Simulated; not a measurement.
rock salt MgO, (001) cell, strained to MgO +3.0% (held in plane at the lattice of MgO strained by +3 %): strain +3.00 and +3.00 % in plane, -1.85 % along the normal after relaxing.

```xyz
4
Lattice="3.0980 0.0000 0.0000 0.0000 3.0980 0.0000 0.0000 0.0000 4.1750" Properties=species:S:1:pos:R:3 pbc="T T T"
Mg     0.0000     0.0000     0.0000
O      1.5490     1.5490     0.0000
Mg     1.5490     1.5490     2.0875
O      0.0000     0.0000     2.0875
```

Values marked by level come from PBE (plane waves to 420 eV, PAW); r2SCAN (plane waves to 500 eV, PAW); HSE06 (plane waves to 420 eV, PAW). Geometries and values that name no level are of the first. No spin–orbit coupling; PBE gaps are too small against experiment. Its k-point mesh 10×10×8, Fermi–Dirac width 0.01 eV. HSE06 ran on meshes of its own (6×6×5); its edges and gaps are taken over the mesh and over extra points off it, mostly where PBE has its edges.

All levels ran on one geometry.

| level | mesh | gap (eV) | valence edge over the mean potential (eV) | conduction edge (eV) |
|---|---|---|---|---|
| PBE | 10×10×8 | 4.05 | 4.55 | 8.60 |
| r2SCAN | 10×10×8 | 4.90 | 4.15 | 9.05 |
| HSE06 | 6×6×5 | ? | ? | ? |

**Question.** Fill in the missing entries.

**Answer.** 
- HSE06, gap (eV): 5.71
- HSE06, valence edge over the mean potential (eV): 3.34
- HSE06, conduction edge (eV): 9.05
